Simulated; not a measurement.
Can ScIr$_{3}$ (Pm-3m) replace Cu in a narrow line?

ScIr3 (Pm-3m): ρ₀ = 18.6 μΩ·cm, ℓ = 4.00 nm. Cu (Fm-3m) has a bulk resistivity ρ₀ of 1.66 μΩ·cm and a mean free path ℓ of 40.5 nm. Both at 300 K by PBEsol, DFPT electron-phonon coupling, linearised Boltzmann equation (plane waves, PAW, scalar-relativistic); third figures are kept for the arithmetic, and halving the electron mesh moves ρ₀ by up to 1 and 1 % at 300 K, and ℓ by up to 4 and 1 % (the most at any temperature). Cell of ScIr$_{3}$ (Pm-3m): a = 3.8960 Å, b = 3.8960 Å, c = 3.8960 Å, α = 90.00°, β = 90.00°, γ = 90.00°.

Square wire of width d: ρ = ρ₀ {1 + (3/4)(1 − p) ℓ/d + (3/2) [R/(1 − R)] ℓ/D}, with p = 0.4, R = 0.4, D = d.

Q: Write ρ(d) for both metals.

A: With D = d the size term is Kρ₀ℓ/d, K = 0.75 × 0.6 + 1.5 × 0.4/0.60 = 1.45. ScIr$_{3}$ (Pm-3m): ρ₀ℓ = 7.4×10⁻¹⁶ Ω·m², ρ = 18.6 + 108/d. Cu: 6.72×10⁻¹⁶ Ω·m², ρ = 1.66 + 97.5/d (μΩ·cm, d in nm).

Q: By these numbers, below which width does ScIr$_{3}$ (Pm-3m) have the lower resistivity?

A: Nowhere: neither ρ₀ nor ρ₀ℓ of ScIr$_{3}$ (Pm-3m) lies under that of Cu.

Q: Give copper a liner of 2.5 nm on each side that carries no current, and suppose that ScIr$_{3}$ (Pm-3m) needs no liner. Tabulate ρL/d² for L = 1 μm against the trench width w. Take w = 9, 10, 20, 45 nm.

A: 
| w (nm) | ρ, ScIr$_{3}$ (Pm-3m) (μΩ·cm) | Ω/μm, ScIr$_{3}$ (Pm-3m) | core d (nm) | ρ, Cu (μΩ·cm) | Ω/μm, Cu |
|---|---|---|---|---|---|
| 9 | 31 | 3800 | 4 | 26 | 16300 |
| 10 | 29 | 2900 | 5 | 21 | 8500 |
| 20 | 24 | 600 | 15 | 8.2 | 360 |
| 45 | 21 | 104 | 40 | 4.1 | 26 |

The line of ScIr$_{3}$ (Pm-3m) has the lower resistance at w = 9, 10 nm. The line of Cu has the lower resistance at w = 20, 45 nm. For Cu, d lies under 0.3 ℓ at w = 9, 10 nm, where the formula is only a guide.

The formula is the first-order form of the Fuchs-Sondheimer and Mayadas-Shatzkes models for a square wire of an isotropic metal and fails where d lies far under ℓ. Neither p nor R nor D comes from the calculation. With a current-weighted ℓ the product lies above the one-path value, by more the wider the paths spread. ρ₀ is phonon-limited: no impurities, no disorder, and the values belong to this polymorph, stable or not.

Computed structure with no diffraction record at hand here (it may be known, metastable or hypothetical): ScIr3 (Pm-3m). The missing spin-orbit coupling matters most for ScIr3 (Pm-3m).
